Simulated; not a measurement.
# Effective masses and thermopower of HfS$_{2}$ under load (space group P-3m1)

```yaml
crystal:
  lattice:
    - [3.58468, 0.00000, 0.00000]
    - [-1.79234, 3.10442, 0.00000]
    - [0.00000, 0.00000, 5.81581]
  atoms:
    - { symbol: Hf, position: [0.00000, 0.00000, 0.00000] }
    - { symbol: S, position: [0.66667, 0.33333, 0.75032] }
    - { symbol: S, position: [0.33333, 0.66667, 0.24968] }
```

Method: PBEsol+D3BJ with spin-orbit coupling, rigid bands (plane waves, PAW). Condition of this run: hydrostatic pressure -2 GPa (the target of the relaxation). Geometry: cell and atoms relaxed with PBEsol+d3bj, then loaded as said.

The band gap is 0.78 eV and the electron conductivity mass (300 K, dilute) comes out as 0.42 (x), 0.42 (y), 1.62 (z) mₑ. The hole conductivity mass (300 K, dilute) comes out as 2.4 (x), 2.4 (y), 0.30 (z) mₑ and the effective density of states N_c (300 K) is 6.2e19 cm⁻³. The effective density of states N_v (300 K) is 7.8e19 cm⁻³, the density-of-states mass, electrons is 1.83 mₑ and the density-of-states mass, holes is 2.1 mₑ. The Seebeck coefficient, n-type 1e19 cm⁻³, 300 K is -371 μV/K, the Seebeck coefficient, p-type 1e19 cm⁻³, 300 K is 405 μV/K and the best p-type power factor at 300 K for τ = 10 fs (best axis; densities from 1e16 to 1e21 cm⁻³ tried, whether or not they can be reached) is 21 μW/(cm·K²) at 1e20 cm⁻³.

Rigid bands; masses and Seebeck coefficients take one relaxation time τ for all states and one kind of carrier; polarons and phonon drag are left out. Geometry: cell and atoms relaxed with PBEsol+D3(BJ).

Computed structure with no diffraction record at hand here (it may be known, metastable or hypothetical): HfS2 under load (space group P-3m1). PBEsol with a dispersion correction tends to overbind, so the cell can be several per cent short, in bad cases over ten, which usually narrows a gap: HfS2 under load (space group P-3m1).
